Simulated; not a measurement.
Start of a relaxation of a bare MgO wire along [100], square section, 18 atoms a period:

```xyz
18
Lattice="15.5000 0.0000 0.0000 0.0000 15.5000 0.0000 0.0000 0.0000 4.2500" Properties=species:S:1:pos:R:3 pbc="T T T"
Mg     5.6250     5.6250     0.0000
O      5.6250     5.6250     2.1250
O      5.6250     7.7500     0.0000
Mg     5.6250     7.7500     2.1250
Mg     5.6250     9.8750     0.0000
O      5.6250     9.8750     2.1250
O      7.7500     5.6250     0.0000
Mg     7.7500     5.6250     2.1250
Mg     7.7500     7.7500     0.0000
O      7.7500     7.7500     2.1250
O      7.7500     9.8750     0.0000
Mg     7.7500     9.8750     2.1250
Mg     9.8750     5.6250     0.0000
O      9.8750     5.6250     2.1250
O      9.8750     7.7500     0.0000
Mg     9.8750     7.7500     2.1250
Mg     9.8750     9.8750     0.0000
O      9.8750     9.8750     2.1250
```

Computed with PBE (plane waves to 420 eV, PAW). Mesh 1×1×8. No spin polarisation. One-dimensional cell, images about 11 Å apart. An idealised model, cut from the bulk lattice. Fermi–Dirac width 0.02 eV. Atoms and the period are free.

What does it relax into, and how much energy is released?

The free energy falls by 1.248 eV a period.

```xyz
18
Lattice="15.5000 0.0000 0.0000 0.0000 15.5000 0.0000 0.0000 0.0000 3.9897" Properties=species:S:1:pos:R:3 pbc="T T T"
Mg     5.6978     5.6978     0.0000
O      5.6303     5.6303     1.9948
O      5.5773     7.7500     0.0000
Mg     5.6151     7.7500     1.9948
Mg     5.6978     9.8022     0.0000
O      5.6303     9.8697     1.9948
O      7.7500     5.5773     0.0000
Mg     7.7500     5.6151     1.9948
Mg     7.7500     7.7500     0.0000
O      7.7500     7.7500     1.9948
O      7.7500     9.9227     0.0000
Mg     7.7500     9.8849     1.9948
Mg     9.8022     5.6978     0.0000
O      9.8697     5.6303     1.9948
O      9.9227     7.7500     0.0000
Mg     9.8849     7.7500     1.9948
Mg     9.8022     9.8022     0.0000
O      9.8697     9.8697     1.9948
```
